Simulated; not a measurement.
ZrS2: pressure series

Base system: ZrS2 in the CdI2 type structure (space group P-3m1, No. 164; a = 3.578 Å, c = 5.540 Å; layered, stacked along the Cartesian z axis).

Cell and atoms are relaxed at each pressure.

Level of theory: Kohn–Sham DFT with the PBEsol-D3(BJ) functional, run with PAW and 420 eV plane waves, no SOC.

Computed cases, in order: pressure −1 GPa; 0 GPa (base); pressure 0.3 GPa; pressure 0.7 GPa; pressure 1.5 GPa; pressure 3 GPa; pressure 5 GPa; pressure 7.5 GPa; pressure 10 GPa.

**Question.** Between which two neighbouring cases does the band gap open or close?

**Answer.** Between pressure 1.5 GPa (0.13 eV) and pressure 3 GPa (zero). The whole series: pressure −1 GPa: 0.43 eV; 0 GPa (base): 0.29 eV; pressure 0.3 GPa: 0.26 eV; pressure 0.7 GPa: 0.21 eV; pressure 1.5 GPa: 0.13 eV; pressure 3 GPa: zero; pressure 5 GPa: zero; pressure 7.5 GPa: zero; pressure 10 GPa: zero.

A case with no gap was solved on a k-mesh chosen for an insulator, which is coarse for it. Load acts through the strain it causes; cell and atoms are relaxed under it. Stability against distortions was not tested. Competing high-pressure phases were not computed. All final runs are without spin polarisation. The zero or small gap of ZrS2 can change with the level of theory.
